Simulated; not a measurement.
## O on the 1x1 (110) surface of bcc W, one in a 2x1 cell, started at the site 'hollow W-W-W'

These are PBE (plane waves to 420 eV, PAW) values and carry that method's errors.

Set-up: 9 atoms, 6.6 Å thick at the start under the adsorbate (thin: gaps and levels are the slab's own); mesh 6x12x1; 0.1 eV smearing; dipole correction on; 4 atoms held, the rest relaxed; no symmetry held; no spin, no spin-orbit, no U, no dispersion correction. At the end it is bonded to 3 W, two of which are periodic images of one atom of the cell (the table lists each atom of the cell once, at its nearest image). In PBE it is, or lies within 0.03 eV of, the lowest of the starts that converged.

```
Property                                                                                                               Result
--------------------------------------------------------------------------------------  -------------------------------------
adsorption energy against ½ O2(g)                                                                                    -4.15 eV
work function of the top face                                                                                         5.06 eV
change of the work function                                                                                           0.24 eV
change of the step from the bottom to the top vacuum level, against the clean slab                                    0.23 eV
energy released by relaxation                                                                                         1.38 eV
height of the binding atom over the mean of the host atoms within 0.3 Å of the top one                                1.178 Å
nearest host atoms of the binding atom                                                  W at 2.05 Å, W at 2.06 Å, W at 3.43 Å
largest move of a host atom                                                                                            0.14 Å
cost                                                                                            around 4 core-minutes (rough)
```

A negative adsorption energy means that the adsorbate is more stable on the surface than in its reference.
